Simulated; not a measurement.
Surface energy of the (311) surface of alpha tin in its 1x1 cell, outermost plane spacing 1.51 Å in the ideal cut, worked from total energies, which count from the potentials' own zero.

Computed with PBE (plane waves to 420 eV, PAW).

Slab: 12 atoms, 11.5 Å thick at the start; k 8x5x1, smearing 0.1 eV, dipole-corrected; all atoms relaxed; held to the part of the start's symmetry that mesh and held atoms allow; no spin, no spin-orbit, no U.

```tsv
quantity	value
slab, Sn12	-72287.8813 eV
bulk cell, Sn2, on the slab's in-plane mesh	-12048.4236 eV
area of one face	36.744 Å²
```

### Question
What surface energy follows, as the mean over the slab's two faces?

### Answer
the slab holds N = 6 bulk cells, so E(slab) − N·E(bulk) = 2.660 eV. Divided by 2A = 73.49 Å² this is 36.2 meV/Å², and with 1 eV/Å² = 16.02 J/m², γ = 0.58 J/m².
